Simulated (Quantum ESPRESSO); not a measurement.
Quantum ESPRESSO run on BaS2 (C2/c, 6 atoms in the cell): self-consistent single point.

Method: PBEsol, GBRV 1.5 ultrasoft (PBESOL) pseudopotentials (plane waves; Quantum ESPRESSO).

```
BaS2
1.0
    4.68567    -2.40368     0.00000
    4.68567     2.40368     0.00000
   -4.26921     0.00000     8.04130
Ba S
2 4
Cartesian
  3.61837   1.71897   2.01032
  1.48377  -1.71897   6.03097
 -1.01159  -0.70356   7.87758
  6.11373   0.70356   0.16372
  3.97912  -0.70356   4.18437
  1.12302   0.70356   3.85693
```

Reference input (self-consistent single point, DFT, PBEsol, plane waves, GBRV 1.5 ultrasoft (PBESOL) pseudopotentials): ecutwfc = 40 Ry; ecutrho = 200 Ry; occupations = smearing; smearing = gauss; degauss = 0.00147 Ry; potentials = {Ba: ba_pbesol_v1.uspp.F.UPF, S: s_pbesol_v1.4.uspp.F.UPF}; K_POINTS = automatic 6 6 3 0 0 0; conv_thr = 1e-10 Ry; mixing_beta = 0.3. This run's input differs from it in these lines:

```diff
@@ -33,3 +33,3 @@
 K_POINTS automatic
-6 6 3  0 0 0
+8 8 4  0 0 0
 CELL_PARAMETERS angstrom
```

The program printed (abridged):

```
     Self-consistent Calculation

     iteration #  1     ecut=    40.00 Ry     beta= 0.30

     Threshold (ethr) on eigenvalues was too large:
     Diagonalizing with lowered threshold

     negative rho (up, down):  1.891E-01 0.000E+00

     total energy              =    -237.02682107 Ry
     estimated scf accuracy    <       0.14621468 Ry

     iteration #  2     ecut=    40.00 Ry     beta= 0.30

     negative rho (up, down):  1.826E-01 0.000E+00

     total energy              =    -237.02372830 Ry
     estimated scf accuracy    <       0.04638533 Ry

     iteration #  3     ecut=    40.00 Ry     beta= 0.30

     negative rho (up, down):  1.784E-01 0.000E+00

     total energy              =    -237.02989874 Ry
     estimated scf accuracy    <       0.00535515 Ry

   [... 9 blocks of this kind left out ...]

     iteration # 13     ecut=    40.00 Ry     beta= 0.30

     negative rho (up, down):  1.772E-01 0.000E+00

     total energy              =    -237.03118673 Ry
     estimated scf accuracy    <          5.6E-09 Ry

     iteration # 14     ecut=    40.00 Ry     beta= 0.30

     negative rho (up, down):  1.772E-01 0.000E+00
     End of self-consistent calculation

     the Fermi energy is     6.4463 ev

!    total energy              =    -237.03118673 Ry
     estimated scf accuracy    <          3.9E-11 Ry
     smearing contrib. (-TS)   =      -0.00000000 Ry
     internal energy E=F+TS    =    -237.03118673 Ry

     convergence has been achieved in  14 iterations

     negative rho (up, down):  1.772E-01 0.000E+00

     Forces acting on atoms (cartesian axes, Ry/au):

     atom    1 type  1   force =     0.00000000    0.00127385    0.00000000
     atom    2 type  1   force =     0.00000000   -0.00127385    0.00000000
     atom    3 type  2   force =     0.00605322    0.00426497   -0.00094492
     atom    4 type  2   force =    -0.00605322   -0.00426497    0.00094492
     atom    5 type  2   force =    -0.00605322    0.00426497    0.00094492
   [... lines left out ...]
     Total force =     0.015038     Total SCF correction =     0.000008
   [... lines left out ...]

     negative rho (up, down):  1.772E-01 0.000E+00
          total   stress  (Ry/bohr**3)                   (kbar)     P=      -19.03
  -0.00012725   0.00000000  -0.00001733          -18.72        0.00       -2.55
   0.00000000  -0.00012461   0.00000000            0.00      -18.33        0.00
  -0.00001733   0.00000000  -0.00013623           -2.55        0.00      -20.04

   JOB DONE.
```

The run converged in 14 iterations. Against the reference run the free energy stays essentially unchanged (within 1 meV/atom), the pressure stays at -1.90 GPa, the largest force hardly changes (0.189 to 0.192 eV/Å) and the gap on the mesh goes from 1.586 to 1.575 eV.

The starting cell comes from a database of computed structures (which also holds hypothetical and non-ambient phases and stackings), without a prior relaxation at this level.

Cost on one core of a shared machine: roughly 8 min.
